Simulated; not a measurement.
Starting geometry of a relaxation of a model of amorphous Ge₁₂Sb₁₂Te₃₀Bi₃, as a machine-learned potential (CHGNet) left it. It is a model cell: composition and starting density were chosen by hand, and all elements were melted together.

```
BiGe4Sb4Te10
1.0
   12.27097     0.00000     0.00000
    0.00000    12.27097     0.00000
    0.00000     0.00000    12.27097
Ge Sb Te Bi
12 12 30 3
Direct
  0.30988   0.75216   0.27617
  0.38810   0.10996   0.37403
  0.81934   0.61734   0.25940
  0.69059   0.28984   0.72577
  0.44921   0.10368   0.83525
  0.07582   0.65402   0.92858
  0.54316   0.25110   0.12561
  0.06879   0.52734   0.24126
  0.32150   0.81103   0.93622
  0.79531   0.22613   0.93555
  0.86830   0.10670   0.51942
  0.00935   0.99272   0.79245
  0.51968   0.50645   0.24810
  0.75565   0.53615   0.98151
  0.17596   0.02466   0.16105
  0.85201   0.19599   0.28818
  0.86497   0.91402   0.06259
  0.38483   0.59293   0.93258
  0.48083   0.36834   0.67758
  0.53100   0.60307   0.46768
  0.78677   0.08111   0.76443
  0.96839   0.76724   0.77022
  0.28803   0.68139   0.62747
  0.93459   0.42315   0.54238
  0.51537   0.60662   0.71720
  0.61709   0.10432   0.29741
  0.29287   0.26026   0.86915
  0.32818   0.21709   0.17892
  0.00996   0.19717   0.67531
  0.54357   0.41464   0.96853
  0.62972   0.70273   0.16383
  0.17232   0.07168   0.38885
  0.05176   0.33420   0.35588
  0.14650   0.64736   0.42217
  0.18918   0.00971   0.91885
  0.73128   0.28730   0.50338
  0.90014   0.87347   0.29434
  0.95267   0.15152   0.07022
  0.63402   0.08530   0.98897
  0.73728   0.92892   0.58355
  0.83457   0.45408   0.76337
  0.29323   0.54792   0.14902
  0.42286   0.82867   0.45652
  0.78089   0.60943   0.48208
  0.19027   0.52251   0.76711
  0.99136   0.47566   0.02728
  0.44320   0.12967   0.60794
  0.15914   0.88725   0.64893
  0.39197   0.40784   0.44803
  0.75508   0.41181   0.21498
  0.06442   0.78977   0.10035
  0.39195   0.89733   0.13117
  0.47272   0.87947   0.80337
  0.76812   0.77054   0.90212
  0.65119   0.86652   0.35371
  0.96250   0.78718   0.52399
  0.24162   0.29200   0.63016
```

These are PBE-D3(BJ), scalar-relativistic without spin-orbit coupling, PAW (unnamed code default set, large-core Te) (plane waves to 420 eV) values and carry that method's errors. Sampling: one k-point at (1/4, 1/4, 1/4); Fermi-Dirac width 0.05 eV; collinear spin, started from a total moment of 1 μB (the moments died out). One k-point is coarse where levels lie close to the Fermi energy, as here: forces can move by some tenths of an eV/Å on a denser mesh. The cell may change its volume and shape.

Neighbours within Ge-Ge 2.85 Å, Ge-Sb 3.20 Å, Ge-Te 3.16 Å, Ge-Bi 3.22 Å, Sb-Sb 3.34 Å, Sb-Te 3.20 Å, Sb-Bi 3.44 Å, Te-Te 3.31 Å, Te-Bi 3.43 Å, Bi-Bi 3.55 Å count as bonded.

Task: What does the relaxation do?

Result: The energy falls by 118 meV/atom in 46 steps, and the largest force component goes from 0.91 to 0.025 eV/Å. The run converged. The volume changes by -4.7 %, to 1761.3 Å³ (the energy change holds a step of up to some meV/atom where a fresh plane-wave basis is taken at the new cell). Stress components of up to 0.0 GPa stay. Mean coordination at one set of cut-offs (metal atoms count anions alone where O, N, F or Cl are present): Ge 4.00 to 4.00, Sb 4.50 to 4.08, Te 3.23 to 2.97, Bi 5.67 to 5.33.

Task: How do the atoms move (Å, apart from the cell's own change and a common shift)?

Result: 
```tsv
atom	dx	dy	dz
Sb14	0.39	-1.18	-0.43
Ge1	-0.51	0.84	0.62
Te48	-0.36	1.02	-0.39
Sb21	0.06	-0.67	0.83
Sb18	-0.82	0.31	0.48
Ge5	0.97	-0.09	-0.13
Ge4	0.16	-0.51	-0.76
Sb22	-0.12	-0.91	-0.04
Te46	0.59	-0.63	-0.32
Ge12	-0.13	-0.87	-0.23
Te27	0.48	-0.68	0.21
Ge2	-0.10	0.83	0.12
Te30	-0.47	-0.24	-0.64
Ge11	0.77	-0.06	0.07
Te28	-0.36	0.66	-0.20
Te41	-0.52	0.26	-0.50
Te39	-0.08	0.22	0.72
Te54	-0.12	-0.58	-0.39
Ge8	-0.51	-0.41	-0.26
Sb17	-0.44	-0.32	-0.43
Te29	-0.41	0.38	0.39
Ge9	0.19	0.40	0.51
Te42	-0.01	0.47	0.47
Te52	0.39	0.40	0.34
Ge3	0.25	0.58	0.04
Sb20	-0.44	0.29	-0.30
Te36	0.04	0.34	-0.49
Te43	0.13	0.38	0.42
Bi57	0.10	-0.42	0.39
Ge7	-0.13	0.55	-0.01
Te32	0.16	-0.49	-0.24
Te45	-0.21	-0.37	-0.36
Te38	0.07	-0.06	0.50
Sb15	0.34	0.29	-0.22
Te33	0.30	-0.14	0.37
Te25	-0.06	0.01	-0.49
Te50	0.41	-0.05	-0.27
Te26	-0.35	0.26	0.22
Te44	-0.34	0.22	-0.27
Te40	0.32	0.27	-0.02
Te31	0.06	-0.02	-0.40
Sb23	-0.20	0.14	0.29
Ge6	0.08	-0.18	0.29
Te47	0.18	-0.23	-0.19
Sb16	0.18	0.04	0.29
Sb19	0.05	-0.02	-0.34
Te37	0.09	0.31	0.08
Te53	0.01	-0.04	0.30
Te34	0.00	-0.05	0.29
Sb24	0.19	0.03	0.22
Ge10	0.06	-0.21	0.19
Te51	-0.21	-0.19	-0.01
Bi55	0.06	0.20	0.19
Te35	-0.18	-0.12	-0.08
Sb13	0.15	0.07	-0.16
Te49	-0.16	-0.07	-0.15
Bi56	0.01	0.05	-0.11
```
